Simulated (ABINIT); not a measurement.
## ABINIT run on a sheet of TiS2 (3 atoms in the cell): self-consistent single point

Computed with PBE, norm-conserving pseudopotentials (PseudoDojo nc-sr-05 PBE standard) (plane waves; ABINIT 10.0.3).

Input as run:

```
# TiS2, PseudoDojo nc-sr-05 PBE standard
pp_dirpath "./"
pseudos "Ti.upf, S.upf"
acell 3*1.0 Angstrom
rprim
         3.4237490000    0.0000000000    0.0000000000
        -1.7118740000    2.9650530000    0.0000000000
         0.0000000000    0.0000000000   16.7837070000
natom 3
ntypat 2
znucl 22 16
typat 1 2 2
xcart
        -0.0011264156   -0.0126607763    8.4296168407
         0.0119731806    1.9587377322    9.7726826423
         1.7010265231    1.0189790091    6.9732778007
      Angstrom
ecut 1143 eV
occopt 7
tsmear 0.136 eV
nband 17
kptopt 1
ngkpt 8 8 1
nshiftk 1
shiftk 0 0 0
nstep 100
tolvrs 1.0e-08
diemac 10
prtwf 0
prtden 0
prtvol 1
```

The program printed (abridged):

```
 Symmetries : space group P1 (#  1); Bravais aP (primitive triclinic)

 -outvars: echo values of preprocessed input variables --------
            acell      1.8897261329E+00  1.8897261329E+00  1.8897261329E+00 Bohr
           diemac      1.00000000E+01
             ecut      4.20044789E+01 Hartree
              ixc     -101130
         kptrlatt        8    0    0      0    8    0      0    0    1
          kptrlen      5.17595719E+01
            natom           3
            nband          17
            ngfft          40      40     192
             nkpt          34
            nstep         100
             nsym           1
           ntypat           2
           occopt           7
            rprim      3.4237490000E+00  0.0000000000E+00  0.0000000000E+00
                      -1.7118740000E+00  2.9650530000E+00  0.0000000000E+00
                       0.0000000000E+00  0.0000000000E+00  1.6783707000E+01
          spgroup           1
           tolvrs      1.00000000E-08
           tsmear      4.99790825E-03 Hartree
            typat      1  2  2
             xred     -2.4640000112E-03 -4.2699999966E-03  5.0225000000E-01
                       3.3380100001E-01  6.6060799999E-01  5.8227200000E-01
                       6.6866299999E-01  3.4366299999E-01  4.1547900000E-01
            znucl       22.00000   16.00000

== DATASET  1 ==================================================================

 Real(R)+Recip(G) space primitive vectors, cartesian coordinates (Bohr,Bohr^-1):
 R(1)=  6.4699480  0.0000000  0.0000000  G(1)=  0.1545607  0.0892357  0.0000000
 R(2)= -3.2349730  5.6031381  0.0000000  G(2)=  0.0000000  0.1784714  0.0000000
 R(3)=  0.0000000  0.0000000 31.7166097  G(3)=  0.0000000  0.0000000  0.0315292
 Unit cell volume ucvol=  1.1497909E+03 bohr^3
 Angles (23,13,12)=  9.00000000E+01  9.00000000E+01  1.19999998E+02 degrees

 getcut: wavevector=  0.0000  0.0000  0.0000  ngfft=  40  40 192
         ecut(hartree)=     42.004   => boxcut(ratio)=   2.07492

12 -101130 2 -1 1586                          pspcod,pspxc,lmax,lloc,mmax
     nproj     2     2     2

12 -101130 2 -1 1148                          pspcod,pspxc,lmax,lloc,mmax
     nproj     2     2     2

   7.86360677E+02                                ecore*ucvol(ha*bohr**3)

_setup2: Arith. and geom. avg. npw (full set) are   14954.578   14954.547

--- !BeginCycle
solver: {iscf: 7, nstep: 100, nline: 4, wfoptalg: 0, }
tolerances: {tolvrs: 1.00E-08, }
...

     iter   Etot(hartree)      deltaE(h)  residm     vres2
 ETOT  1  -81.065307476898    -8.107E+01 1.069E-01 2.076E+03
 ETOT  2  -69.945982082255     1.112E+01 7.778E-02 1.737E+05
 ETOT  3  -81.485811609095    -1.154E+01 1.720E-02 4.577E+02
 ETOT  4  -81.493495548420    -7.684E-03 2.576E-02 4.804E+02
 ETOT  5  -81.493821600842    -3.261E-04 7.353E-03 3.893E+02
 ETOT  6  -81.501297707140    -7.476E-03 8.805E-04 1.509E+02
   [... 31 lines left out ...]
 ETOT 38  -81.504770843579     4.633E-12 2.615E-14 2.679E-07
 ETOT 39  -81.504770843581    -1.805E-12 1.335E-14 1.720E-07
 ETOT 40  -81.504770843591    -1.050E-11 1.173E-14 2.490E-08
 ETOT 41  -81.504770843585     6.409E-12 4.271E-15 1.355E-08
 ETOT 42  -81.504770843562     2.231E-11 2.661E-15 4.972E-09

 At SCF step   42       vres2   =  4.97E-09 < tolvrs=  1.00E-08 =>converged.

 Cartesian components of stress tensor (hartree/bohr^3)
  sigma(1 1)= -3.05700768E-06  sigma(3 2)= -1.32503101E-05
  sigma(2 2)= -9.62158738E-06  sigma(3 1)=  6.75152781E-06
  sigma(3 3)= -1.79468823E-05  sigma(2 1)= -2.10331857E-06

 ----iterations are completed or convergence reached----

 reduced coordinates (array xred) for    3 atoms
      -0.002464000011     -0.004269999997      0.502249999997
       0.333801000009      0.660607999992      0.582272000000
       0.668662999986      0.343662999987      0.415479000003
 cartesian forces (eV/Angstrom) at end:
    1      0.02524949877876    -0.01549821597433    -0.77427754661914
    2     -0.08859545555980     0.15615808355834     0.60428744938587
    3      0.06334595678103    -0.14065986758401     0.16999009723326
 frms,max,avg= 3.4164241E-01 7.7427755E-01   7.704E-08 -1.562E-07 -7.840E-07 e/A
 length scales=  1.889726132886  1.889726132886  1.889726132886 bohr
              =  1.000000000000  1.000000000000  1.000000000000 angstroms
 Fermi (or HOMO) energy (hartree) =  -0.07184   Average Vxc (hartree)=  -0.14825
 Eigenvalues (hartree) for nkpt=  34  k points:
 kpt#   1, nband= 17, wtk=  0.01563, kpt=  0.0000  0.0000  0.0000 (reduced coord)
  -2.19334   -1.32020   -1.31845   -1.31827   -0.57169   -0.52350   -0.24089   -0.17965
  -0.17820   -0.12260   -0.07442   -0.07244   -0.05703   -0.05622   -0.03012    0.06036
   0.06407
      occupation numbers for kpt#   1
   2.00000    2.00000    2.00000    2.00000    2.00000    2.00000    2.00000    2.00000
   2.00000    2.00000    1.53479    1.13538    0.00003    0.00001    0.00000    0.00000
   0.00000
 prteigrs : prtvol=0 or 1, do not print more k-points.

--- !EnergyTerms
comment             : Components of total free energy in Hartree
kinetic             :  3.08945033842484E+01
hartree             :  1.68832228122180E+02
xc                  : -1.49891830071336E+01
Ewald energy        :  1.02378626644839E+02
psp_core            :  6.83916234037368E-01
local_psp           : -3.73055503303143E+02
non_local_psp       :  3.75084272374846E+00
internal            : -8.15045692012234E+01
'-kT*entropy'       : -2.01642338957438E-04
total_energy        : -8.15047708435624E+01
total_energy_eV     : -2.21785760584551E+03
band_energy         : -1.65340048953668E+01
...

-Cartesian components of stress tensor (GPa)         [Pressure=  3.0034E-01 GPa]
- sigma(1 1)= -8.99402559E-02  sigma(3 2)= -3.89837515E-01
- sigma(2 2)= -2.83076826E-01  sigma(3 1)=  1.98636773E-01
- sigma(3 3)= -5.28015419E-01  sigma(2 1)= -6.18817585E-02

 Calculation completed.
```

The run converged in 42 iterations.

The starting cell was generated: these elements placed on a structure prototype, without a prior relaxation; it need not be a known phase or ordering of this composition. Its atoms were displaced at random. Spin polarisation is off, so a magnetic state, if there is one, cannot be reached.

Cost on one core of a shared machine: roughly 10 min.
